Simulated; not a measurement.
## C under a change: holes 7.0×10^20 cm⁻³

Start from C in the diamond structure (space group Fd-3m, No. 227; a = 3.560 Å).

Modification: hole doping at 7.0×10^20 cm⁻³ (0.00790 per two-atom primitive cell), with a uniform compensating background at fixed cell and a 300 K Fermi–Dirac width.

The values are results of r2SCAN, without spin-orbit coupling, not measurements. Settings: 36×36×36 k-points, 0.0259 eV Fermi–Dirac smearing.

```json
[
 {"quantity": "gap between the host's bands", "base": "4.36 eV", "changed": "4.37 eV", "shift": "+0.01 eV"},
 {"quantity": "gap character", "base": "indirect, Γ → a point along ⟨100⟩, 1.27 Å⁻¹ from Γ", "changed": "indirect, Γ → a point along ⟨100⟩, 1.27 Å⁻¹ from Γ", "shift": "–"},
 {"quantity": "Fermi level relative to the doped band's edge (positive inside the band; to 0.05 eV)", "base": "–", "changed": "+0.20 eV", "shift": "–"}
]
```

Cost of the whole job for the changed cell (relaxation, final SCF and bands): about 30 core-seconds (a rough figure).

Charged cell with a jellium background: band edges are those of the host's band count, and energies are not comparable with the neutral cell. Each relaxation kept the symmetry of its starting cell; stability was not tested.
